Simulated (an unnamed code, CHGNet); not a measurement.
## How the lattice parameter a of 1T (CdI2-type) CaI2 moves with the method

No measured value is used here.

| level (code) | value (Å) |
|---|---|
| CHGNet 0.3.0 | 4.649 |
| LDA (unnamed code) | 4.350 |
| PBE (unnamed code) | ___ |
| PBE-D3(BJ) (unnamed code) | ___ |
| PBE-D4 (unnamed code) | ___ |
| rVV10 (unnamed code) | 4.481 |
| r²SCAN (unnamed code) | 4.518 |
| r²SCAN-D4 (unnamed code) | 4.490 |
| r²SCAN+rVV10 (unnamed code) | 4.467 |
| HSE06 (unnamed code) | ___ |
| HSE06-D3(BJ) (unnamed code) | 4.408 |
| PBE0-D4 (unnamed code) | 4.440 |

Problem. Complete the blanks.

Solution. 
- PBE (unnamed code), value (Å): 4.543
- PBE-D3(BJ) (unnamed code), value (Å): 4.434
- PBE-D4 (unnamed code), value (Å): 4.437
- HSE06 (unnamed code), value (Å): 4.538

LDA: LDA has no dispersion term either, though it tends to give short spacings of layers, chains or molecules. PBE, r²SCAN, HSE06: the cell comes from a level without a dispersion term, which matters for the spacing of layers, chains or molecules. K meshes differ between the levels. The unnamed code's density-functional and Hartree–Fock values are scalar-relativistic unless marked +SOC, with PAW data made under PBE.

Machine-learned potentials (CHGNet 0.3.0) are trained on DFT data: a solid inside that data is no test of them.
